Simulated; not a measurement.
Levels about the gap of amorphous Ge48N64 (112 atoms in a cell of 1489 Å³, 4.89 g/cm³; zone centre alone, so wide bands show as single levels with stretches between that a denser mesh fills), at the geometry that PBE relaxed, where it gives 0.0 GPa on a denser mesh. Exact exchange is cut at the faces of this small cell, which leaves a finite-size error. The participation number counts the atoms over which a state spreads; weights are charges in smoothed Voronoi cells. The levels come from a single point, so bond lengths are those of that geometry. Method of the levels: HSE06, scalar-relativistic without spin-orbit coupling. Sampling: the zone centre alone; Fermi-Dirac width 0.01 eV; collinear spin, started from moments on atoms (the moments died out). Both spins have the same levels; the table is cut at both ends, so its first and last rows lack their partners of the other spin.

It comes from a melt-quench run on a machine-learned potential (CHGNet), relaxed afterwards by DFT. N atoms were pushed apart under 1.9 Å during the dynamics, to hinder bonds among them. The hot cell started wider than the set density and was brought back towards it in steps. It is the lowest in DFT energy of 4 quenches. It is a model cell: composition and starting density were chosen by hand, and all elements were melted together. No dispersion term was used. Its density started from a set value of 4.88 and ended at 4.89 g/cm³. Cooling (nominally 230 K/ps over its main leg) ran many orders faster than in experiment, which tends to leave more defects and strain. A cell of this size samples the disorder only roughly. Volume and shape were free in the relaxation. On a 2×2×2 Γ-centred mesh force components of up to 0.15 eV/Å stay, since the relaxation ran on the zone centre alone.

```tsv
E - E(highest filled), eV	filling	spin	participation number	largest on	weight N	weight Ge
-0.43	filled	up	10.5	N, 3 neighbours	0.80	0.20
-0.24	filled	dn	13.3	N, 3 neighbours	0.75	0.25
-0.24	filled	up	13.3	N, 3 neighbours	0.75	0.25
-0.17	filled	dn	12.2	N, 3 neighbours	0.69	0.31
-0.17	filled	up	12.2	N, 3 neighbours	0.69	0.31
0.00	filled	dn	19.5	Ge, 3 neighbours	0.64	0.36
0.00	filled	up	19.5	Ge, 3 neighbours	0.64	0.36
1.23	empty	dn	14.2	Ge, 4 neighbours	0.52	0.48
1.23	empty	up	14.2	Ge, 4 neighbours	0.52	0.48
1.26	empty	up	10.1	Ge, 4 neighbours	0.46	0.54
1.26	empty	dn	10.1	Ge, 4 neighbours	0.46	0.54
1.87	empty	dn	76.6	N, 3 neighbours	0.54	0.46
1.87	empty	up	76.6	N, 3 neighbours	0.54	0.46
2.20	empty	dn	22.9	Ge, 4 neighbours	0.53	0.47
```

Most localised among these is the empty level at +1.26 eV, on a Ge atom, which has 4 neighbours (N 1.88 Å, N 1.96 Å, N 2.17 Å, Ge 2.73 Å).
